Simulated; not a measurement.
A 16-atom cell of (Al,In)As started in the zinc blende structure, site fractions Al 0.375, In 0.625, short-range order -0.24 among the nearest mixed sites of the first mixed sublattice (0 is random, a negative value favours unlike neighbours), space group I-4m2 at the end, reached from a start without symmetry (P1). Repeated periodically, so small a cell is an ordered arrangement, not a truly random alloy. The mixed sublattice has 8 sites.

The mixing enthalpy is taken against the end members in the zinc blende type, relaxed in the same cell and mesh.

Values marked by level come from PBE (plane waves to 420 eV, PAW); PBE with spin-orbit coupling (plane waves to 420 eV, PAW). Geometries and values that name no level are of the first. Values not marked SOC have no spin–orbit coupling; PBE gaps are too small against experiment. Its k-point mesh 4×4×4, Fermi–Dirac width 0.01 eV.

```tsv
cell	energy at zero smearing (eV)
AlAs	-43156.916
InAs	-83635.726
Al3In5As8	-68455.893
```

Q: Work out the mixing enthalpy per mixed site and the interaction parameter Ω of a regular solution.

A: With x = 5/8 of the second end member, ΔH = [-68455.893 − 3/8 × (-43156.916) − 5/8 × (-83635.726)] / 8 = 34.9 meV against the separate end members. Ω = ΔH / x(1 − x) = 149 meV.
